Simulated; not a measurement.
Spinel ZnAl₂O₄, treated with r²SCAN (PAW).

Numerical settings: plane-wave cutoff 560 eV, 8×8×8 k mesh, Fermi–Dirac smearing 0.01 eV, scalar-relativistic PAW data made under PBE.

The cell is scaled about its equilibrium volume:

Shape and atoms are relaxed at each volume.

```
V (Å³/atom)  P (GPa)  direct gap at Γ (eV)
-----------  -------  --------------------
9.039           9.42                 5.087
9.227           4.46                 4.926
9.415          -0.02                 4.770
9.604          -4.06                 4.618
9.792          -7.70                 4.470
```

A straight line through the gaps at Γ against ln V gives a volume deformation potential dE_g(Γ)/d ln V of -7.7 eV: the gap at Γ widens under compression.

Note: the bulk modulus comes from volumes at which shape and atoms were relaxed.
